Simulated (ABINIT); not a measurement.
One base run on BC₅ (P3m1, 6 atoms in the cell) and variants with one or two settings moved

```
BC5
1.0
    2.55155     0.00000     0.00000
   -1.27578     2.20971     0.00000
    0.00000     0.00000     6.39966
B C
1 5
Direct
  0.33333   0.66667   0.00759
  0.33333   0.66667   0.25951
  0.66667   0.33333   0.33903
  0.00000   0.00000   0.66456
  0.66667   0.33333   0.58136
  0.00000   0.00000   0.89894
```

Base run A: ABINIT with PBEsol, norm-conserving pseudopotentials (PseudoDojo nc-sr-04 PBEsol standard), self-consistent single point.

Its settings: pseudos = [B.upf, C.upf]; ecut = 82 Ry; ixc = -116133; occopt = 6; tsmear = 0.00734986 Ha; ngkpt = 12 12 4; nshiftk = 1; shiftk = 0 0 0; potentials = PseudoDojo nc-sr-04 PBEsol standard; nband = 17; kptopt = 1; nstep = 50; tolvrs = 1e-10.

The starting cell comes from a database of computed structures (which also holds hypothetical and non-ambient phases and stackings), without a prior relaxation at this level. In the base run, with a pressure of about -5 GPa the cell is away from its equilibrium volume at this level.

ΔF is the free energy per atom less that of run A. In run D it mixes the compression with the basis error of the lower cutoff, as does the pressure, so neither is the effect of compression alone.

Runs:
- B: boxcutmin: default → 2.4495
- C: tsmear: 0.00734986 Ha → 0.00091873 Ha
- D: lattice scaled by 0.97; ecut: 82 Ry → 50 Ry
- E: tolvrs: 1e-10 → default; toldfe: default → 3.7e-14 Ha
- F: ngkpt: 12 12 4 → 16 16 6
- G: iscf: default → 4
- H: diemac: default → 100
- I: occopt: 6 → 4
- J: nnsclo: default → 3

| run | ΔF (meV/atom) | pressure (GPa) | largest force (eV/Å) | k-points |
|---|---|---|---|---|
| A | 0.00 | -5.05 | 0.092 | 69 |
| B | 0.00 | -5.05 | 0.092 | 69 |
| C | 0.00 | -5.06 | 0.104 | 69 |
| D | 193.0 | 18.34 | 0.298 | 69 |
| E | 0.00 | -5.05 | 0.092 | 69 |
| F | -0.74 | -5.11 | 0.195 | 162 |
| G | 0.00 | -5.05 | 0.092 | 69 |
| H | 0.00 | -5.05 | 0.092 | 69 |
| I | 0.04 | -5.05 | 0.115 | 69 |
| J | 0.00 | -5.05 | 0.092 | 69 |

Run I against A: The free energy hardly moves (within 1 meV/atom), the pressure stays at -5.05 GPa and the largest force goes from 0.092 to 0.115 eV/Å.

Run C against A: The free energy stays essentially unchanged (within 1 meV/atom), the pressure moves little (-5.05 to -5.06 GPa) and the largest force goes from 0.092 to 0.104 eV/Å.

Run F against A: The free energy hardly moves (within 1 meV/atom), the pressure moves little (-5.05 to -5.11 GPa) and the largest force goes from 0.092 to 0.195 eV/Å. The forces are thus not converged on the 12 × 12 × 4 mesh, and the smaller force changes in runs C and I can't be taken as converged effects of the smearing.
